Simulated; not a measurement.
Ru (P6_3/mmc), the program with LDA, DFPT electron-phonon coupling, linearised Boltzmann equation. Condition of this run: functional LDA. Phonon-limited resistivity 6.35 μΩ·cm at 300 K along x (a = (2.68, 0.00, 0.00) Å; b = (-1.34, 2.32, 0.00) Å; c = (0.00, 0.00, 4.22) Å), 8.81 μΩ·cm at 400 K, current-weighted mean free path 9.6 nm, Drude plasma energy 8.67 eV.

Question: What Drude relaxation time do resistivity and plasma energy imply?

Answer: ω_p = 1.32e16 s⁻¹, so τ = 1/(ε₀ ω_p² ρ) = 10.3 fs, a damping ħ/τ of 64.2 meV.

Question: Estimate the electronic thermal conductivity at 300 K by the Wiedemann-Franz law (L₀ = 2.44×10⁻⁸ W·Ω/K²).

Answer: L₀T/ρ = 2.44×10⁻⁸ × 300/(6.35×10⁻⁸) = 115 W/(m·K). Inelastic scattering puts the true Lorenz number somewhat under L₀ near and below the Debye temperature.

Question: Estimate the resistivity of a 80 nm square wire with diffuse walls from ρ ≈ ρ₀(1 + 3ℓ/4d).

Answer: 1 + 0.75 × 9.6/80 = 1.09, so ρ ≈ 6.92 μΩ·cm and a line 1 μm long has 10.8 Ω. The formula is the free-electron limit for d well above ℓ; grain boundaries add to it.

A metal at this level (no band gap). Only scattering by harmonic phonons is included (no impurities, grain boundaries, electron-electron scattering or thermal expansion). Spin-orbit coupling is left out. Halving the electron mesh (36x36x20) moves the resistivity by up to 5 % at 300 K, the mean free path by up to 4 %. Smearing 0.20 eV; phonons on a 6x6x3 q mesh, which this run doesn't test.
